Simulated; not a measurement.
Start of a relaxation of wurtzite SiC, (10-10) cell, strained to GaN +2.0% (SiC held in this type, which need not be the stable form; held in plane at the lattice of GaN strained by +2 %):

```yaml
crystal:
  lattice:
    - [3.28249, 0.00000, 0.00000]
    - [0.00000, 5.34860, 0.00000]
    - [0.00000, 0.00000, 5.12962]
  atoms:
    - { symbol: Si, position: [0.00000, 0.00000, 0.00000] }
    - { symbol: C, position: [0.00000, 0.37600, 0.00000] }
    - { symbol: Si, position: [0.50000, 0.50000, 0.16667] }
    - { symbol: C, position: [0.50000, 0.87600, 0.16667] }
    - { symbol: Si, position: [0.50000, 0.00000, 0.50000] }
    - { symbol: C, position: [0.50000, 0.37600, 0.50000] }
    - { symbol: Si, position: [0.00000, 0.50000, 0.66667] }
    - { symbol: C, position: [0.00000, 0.87600, 0.66667] }
```

Calculation: PBE (plane waves to 420 eV, PAW). Spin–orbit coupling is left out. Its k-point mesh 9×6×6, Fermi–Dirac width 0.01 eV.

Held fixed: cell quantities a, b, angles; free forces relaxed under 0.01 eV/Å.

### Question
What does it relax into, and how much energy is released?

### Answer
The energy falls by 0.175 eV, and the end has space group Cmc2_1, which the start had and the run cannot lower.

```yaml
crystal:
  lattice:
    - [3.28249, 0.00000, 0.00000]
    - [0.00000, 5.34860, 0.00000]
    - [0.00000, 0.00000, 5.27358]
  atoms:
    - { symbol: Si, position: [0.00000, 0.00067, 0.00019] }
    - { symbol: C, position: [0.00000, 0.37533, 0.00526] }
    - { symbol: Si, position: [0.50000, 0.50067, 0.16648] }
    - { symbol: C, position: [0.50000, 0.87533, 0.16140] }
    - { symbol: Si, position: [0.50000, 0.00067, 0.50019] }
    - { symbol: C, position: [0.50000, 0.37533, 0.50526] }
    - { symbol: Si, position: [0.00000, 0.50067, 0.66648] }
    - { symbol: C, position: [0.00000, 0.87533, 0.66140] }
```
